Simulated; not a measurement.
Results of r²SCAN (plane waves, PAW) for SrSnO3 (I4/mcm, No. 140, 10 atoms in the cell; start mp-12867; a measured phase of this formula has another space group).

Numerical settings: plane-wave cutoff 560 eV, 8×8×8 k mesh, Fermi–Dirac smearing 0.01 eV, scalar-relativistic PAW data made under PBE.

Cell (relaxed at this level):

Space group I4/mcm (No. 140); a = 5.674 Å, b = 5.674 Å, c = 8.223 Å, α = 90.00°, β = 90.00°, γ = 90.00°

```tsv
atom	site	symmetry	x	y	z
Sr	4b	-42m	0.0000	0.5000	0.2500
Sn	4c	4/m..	0.0000	0.0000	0.0000
O	8h	m.2m	0.3019	0.1981	0.0000
O	4a	422	0.0000	0.0000	0.2500
```
(The calculation used a cell of 10 atoms; values per cell refer to that cell.)

Q: Predict the band gap.

A: 
- band gap = 2.58 eV (on the SCF k mesh)

Note: the relaxation could not lower the start's symmetry, so the cell can be a saddle point above a distorted one.

Spin–orbit coupling is not included.

Static lattice: no zero-point or thermal effects.

A start named mp-… is a Materials Project structure, which need not be a measured phase.
